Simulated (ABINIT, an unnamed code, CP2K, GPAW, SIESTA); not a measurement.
# Code comparison for a single layer of WS2 in vacuum (P-6m2, 3 atoms in the cell)

Band-structure calculation.

```xyz
3
Lattice="3.1539 0.0000 0.0000 -1.5770 2.7314 0.0000 0.0000 0.0000 16.7929" Properties=species:S:1:pos:R:3 pbc="T T T"
W      0.0000     0.0000     0.0000
S      0.0000     1.8209    15.2480
S      0.0000     1.8209     1.5450
```

Shared settings, as the unnamed code writes them: kpoints.mp_grid.grid = 6 6 1; scf.occupations.method = fixed. Potentials and cutoffs stand in the table.

| code | model | gap along the path (eV) | smallest direct gap (eV) | cutoff |
|---|---|---|---|---|
| ABINIT | LDA (PW92), PAW (JTH v2.0 LDA PAW) | 1.84 | 1.84 | 42 Ry |
| GPAW | LDA (Perdew-Wang 92), GPAW PAW datasets LDA (gpaw-data 1.0.1) | 1.84 | 1.84 | 550 eV |
| SIESTA | LDA PW92, numerical atomic orbitals TZP, PseudoDojo LDA standard norm-conserving potentials (rewritten from UPF to PSML) | 1.77 | 1.82 | grid 350 Ry |
| unnamed code | LDA (PW92), PAW files made with PBE | 1.84 | 1.84 | default |
| CP2K | LDA (Pade form), GPW, DZVP-MOLOPT-SR-GTH basis, GTH-PADE potentials (GTH_POTENTIALS) | 1.82 | 1.94 | grid 500 Ry |

Spin-orbit coupling is off in all runs. It would split the top of the valence band at K and narrow the gap there.

The spread over the programs that give each value: gap along the path within 0.07 eV; smallest direct gap within 0.12 eV.

SIESTA and CP2K use small atom-centred bases, whose incompleteness enters pressures, forces and empty levels differently from a plane-wave cutoff.

The starting cell comes from a database of computed structures (which also holds hypothetical and non-ambient phases and stackings), without a prior relaxation at this level. Its lattice was rescaled by a random factor within 2.5 % of one.

Left out of this page: Quantum ESPRESSO and FLEUR (not drawn, or without a comparable value).

Keys are those of the unnamed code.
